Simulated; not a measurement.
Consider interstitial O in epsilon TaN, neutral cell. The step: a direct jump of one O atom; the atom moves 2.26 Å along (0.25, 0.50, 0.00) of the unit cell; the moving atom starts with neighbours 4 N at 2.39, 2 N at 2.43; 2 Ta at 2.03, 2 Ta at 2.06 Å and ends with 4 N at 2.39, 2 N at 2.43; 2 Ta at 2.03, 2 Ta at 2.06 Å. A PBE band (plane-wave PAW, a 2×2×2 k-point mesh shifted by half a step along c, 72 host sites, 37 SCF runs with any check of the saddle's order, static, no finite-size correction) gives a forward barrier of 3.49 eV. The saddle point's order was not checked, and it lies on a symmetry element of the cell, where a band can be held. Sites that were not tried may lie lower.

Single points at the band's start and saddle point can refine it. Rough cost of one point, in units of the band's mean SCF on the same machine:

```json
[
 {"Level": "PBE, a 3×3×3 k-point mesh shifted by half a step along c", "Cost of one point": "about 6"},
 {"Level": "r2SCAN at 500 eV, a 2×2×2 k-point mesh shifted by half a step along c", "Cost of one point": "about 3"}
]
```

Question: Which of these move the barrier by more than 0.1 eV, and how far does each move it?

Answer: PBE, a 3×3×3 k-point mesh shifted by half a step along c: +0.17 eV; r2SCAN at 500 eV, a 2×2×2 k-point mesh shifted by half a step along c: +0.21 eV. Each functional is compared with PBE at the same k-points.

The program is a code for electronic structure.
